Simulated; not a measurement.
The 1x1 (0001) surface of hcp Sc

These are PBE (plane waves to 420 eV, PAW) values and carry that method's errors.

Model: 4-atom slab, 7.6 Å thick at the start (thin: gaps and levels are the slab's own), 10x10x1 mesh, Fermi-Dirac 0.1 eV, dipole correction, 2 atoms held, the rest relaxed; held to the start's symmetry, so lower structures may exist; no spin, no spin-orbit, no U.

| Quantity | Result |
|---|---|
| work function of the top face | 3.58 eV |
| cost | about 9 core-seconds (a rough figure) |
